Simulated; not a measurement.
The parent structure is AlN in the wurtzite structure (space group P6_3mc, No. 186; a = 3.130 Å, c = 5.018 Å). Axes: x lies along a and z along c of the hexagonal cell.

Method: PBE (PAW, scalar-relativistic without spin-orbit coupling).

One thing is altered: uniaxial strain ε_xx = +3.00 %, all other strain components held at zero, atoms relaxed at fixed cell.

Predict the stress tensor and what it implies for the stiffness.

Stress of the strained cell less that of the base (GPa, compression positive):
```
 -10.40    0.00    0.00
   0.00   -3.58    0.00
   0.00    0.00   -2.77
```

Then −Δσ_ii/ε with ε = 0.0300 gives secant stiffness values (nonlinear terms included at this strain): C11 ≈ 347 GPa, C12 ≈ 119 GPa and C13 ≈ 92 GPa.

As a check, the harmonic strain energy −½ V₀ Δσ:ε is 10 meV/atom; the computed energy rise is 11 meV/atom.

Whether these cells are dynamically stable was not tested.
